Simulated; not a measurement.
Surface energy of the (10-12) surface of hcp Os in its 1x1 cell, outermost plane spacing 1.07 Å in the ideal cut, worked from total energies, which count from the potentials' own zero.

These are PBE (plane waves to 420 eV, PAW) values and carry that method's errors.

Model: 14-atom slab, 10.7 Å thick at the start, 14x6x1 mesh, Fermi-Dirac 0.1 eV, dipole correction, all atoms relaxed; symmetry of the start imposed; no spin, no spin-orbit, no U.

```json
[
 {"quantity": "slab, Os14", "value": "-159375.6169 eV"},
 {"quantity": "bulk cell, Os2, on the slab's in-plane mesh", "value": "-22769.0942 eV"},
 {"quantity": "area of one face", "value": "17.775 Å²"}
]
```

What surface energy follows, as the mean over the slab's two faces?

the slab holds N = 7 bulk cells, so E(slab) − N·E(bulk) = 8.042 eV. Divided by 2A = 35.55 Å² this is 226.2 meV/Å², and with 1 eV/Å² = 16.02 J/m², γ = 3.62 J/m².
